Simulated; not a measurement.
```xyz
16
Lattice="-4.3802 0.0000 -7.2254 4.3802 0.0000 -7.2254 4.3802 -7.8489 0.0000" Properties=species:S:1:pos:R:3 pbc="T T T"
Cu     0.0000    -2.5315   -10.8224
Cu     0.0000    -2.5315    -3.5970
Ag     2.1901    -6.6657   -10.8359
Ag     2.1901    -6.6657    -3.6106
Cu    -2.1901    -1.3929    -7.2097
Cu     2.1901    -1.3930    -7.2097
Ag     0.0000    -5.1076    -7.2232
Ag     4.3802    -5.1076    -7.2232
I      0.0000    -2.4594    -8.2035
I      4.3802    -2.4594    -8.2035
I      2.1901    -6.7375    -7.9991
I      6.5703    -6.7375    -7.9991
I      2.1901    -1.4651    -4.5908
I      2.1901    -1.4651   -11.8162
I      4.3802    -5.0359    -4.3864
I      4.3802    -5.0359   -11.6118
```

These are r2SCAN (plane waves to 500 eV, PAW) values and carry that method's errors. Spin–orbit coupling is left out; with elements this heavy it can move edges by tenths of an eV. Its k-point mesh 5×5×4, Fermi–Dirac width 0.01 eV.

Give the composition and order of this alloy cell, and its volume and bond lengths.

A 16-atom cell of (Ag,Cu)I started in the wurtzite structure, site fractions Ag 0.500, Cu 0.500, short-range order 0.00 among the nearest mixed sites of the first mixed sublattice (0 is random, a negative value favours unlike neighbours), space group Pmn2_1 at the end, an ordered arrangement that its symmetry holds.
The volume per atom is 31.05 Å³. The Cu–I bonds (within 1.22 times the sum of covalent radii) is 2.627 Å on average, from 2.620 to 2.631 (16) and the Ag–I bonds (within 1.22 times the sum of covalent radii) is 2.834 Å on average, from 2.824 to 2.838 (16).
